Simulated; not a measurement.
A computed series for Au: response to strain

Base system: Au in the fcc (Cu type) structure (space group Fm-3m, No. 225; a = 4.125 Å; relaxed with 0.1 eV smearing). Axes: x, y, z lie along the cube axes.

Strains are applied to the cell and any free atomic positions relax.

Level of theory: plane-wave PAW DFT at the r2SCAN level (unnamed code 500 eV), no SOC, 27×27×27 k-mesh with 0.1 eV Fermi-Dirac smearing. The small shear energies are sensitive to mesh and smearing and were not converged in them, so they give only a rough shear stiffness.

Notes on the quantities. pressure: mean of the normal stresses, compression positive; energy relative to the base: free energy F.

| variant | pressure | energy relative to the base | volume per atom |
|---|---|---|---|
| base | 0.0 GPa | 0 meV/atom | 17.54 Å³ |
| tensor shear ε_xy = +0.29 % | 0.0 GPa | 0.0 meV/atom | 17.54 Å³ |
| tensor shear ε_xy = +0.86 % | 0.0 GPa | +0.3 meV/atom | 17.54 Å³ |
| tensor shear ε_xy = +1.43 % | 0.1 GPa | +0.9 meV/atom | 17.54 Å³ |
| tensor shear ε_xy = +1.71 % | 0.2 GPa | +1.4 meV/atom | 17.54 Å³ |
| tensor shear ε_xy = +2.00 % | 0.3 GPa | +2.0 meV/atom | 17.53 Å³ |
| tensor shear ε_xy = +0.57 % | 0.0 GPa | +0.1 meV/atom | 17.54 Å³ |
| tensor shear ε_xy = +1.14 % | 0.1 GPa | +0.6 meV/atom | 17.54 Å³ |

No phonon test of stability was made.
